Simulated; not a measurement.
Functionals compared on the (100) surface of RuAl in its 1x1 cell (cut with top plane Ru, bottom plane Ru), outermost plane spacing 1.50 Å in the ideal cut (one of several cuts of this face), with 1 Ru a cell over the bulk's ratio, in the program (plane waves, PAW). The structure was relaxed with PBE; the other rows are single points on it. Cutoff 420 eV (500 eV for r2SCAN).

Slab: 9 atoms, Al4Ru5, 12.0 Å thick at the start; k 12x12x1, smearing 0.1 eV, dipole-corrected; all atoms relaxed; symmetry of the start imposed; no spin, no spin-orbit, no U. These notes are the PBE run's.

| functional | work function of the top face (eV) | rough cost of the single point |
|---|---|---|
| PBE | 4.28 | – |
| LDA | 4.67 | very roughly 30 core-seconds |
| PBEsol | 4.39 | about 40 core-seconds (a rough figure) |
| RPBE | 4.09 | roughly 40 core-seconds |
| r2SCAN | … | very roughly 50 core-seconds |

Q: Fill in the missing entries.

A: 
- r2SCAN, work function of the top face (eV): 4.16

The program is a first-principles code.
